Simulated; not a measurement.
Take Cs2AgBiBr6 (space group Fm-3m, No. 225) as the base.

```
CELL_PARAMETERS angstrom
      0.00000     5.49816     5.49816
      5.49816     0.00000     5.49816
      5.49816     5.49816     0.00000
ATOMIC_POSITIONS crystal
  Bi 0.00000 0.00000 0.00000
  Ag 0.50000 0.50000 0.50000
  Cs 0.25000 0.25000 0.25000
  Cs 0.75000 0.75000 0.75000
  Br 0.25545 0.74455 0.25545
  Br 0.25545 0.74455 0.74455
  Br 0.74455 0.25545 0.74455
  Br 0.74455 0.25545 0.25545
  Br 0.25545 0.25545 0.74455
  Br 0.74455 0.74455 0.25545
```

Cartesian axes are those of the cell as printed.

Level of theory: LDA (plane waves to 420 eV, PAW, no SOC).

It is then changed as follows: the cell is stretched by 1.50 % along z with no lateral relaxation, atoms relaxed at fixed cell.

### Question
Predict the stress tensor and what it implies for the stiffness.

### Answer
Stress of the strained cell less that of the base (GPa, compression positive):
```
  -0.29    0.00    0.00
   0.00   -0.29    0.00
   0.00    0.00   -0.80
```

Then −Δσ_ii/ε with ε = 0.0150 gives secant stiffness values (nonlinear terms included at this strain): C33 ≈ 53 GPa, C13 ≈ 19 GPa and C23 ≈ 19 GPa.

Whether these cells are dynamically stable was not tested.

The program is a quantum-chemistry and plane-wave code.
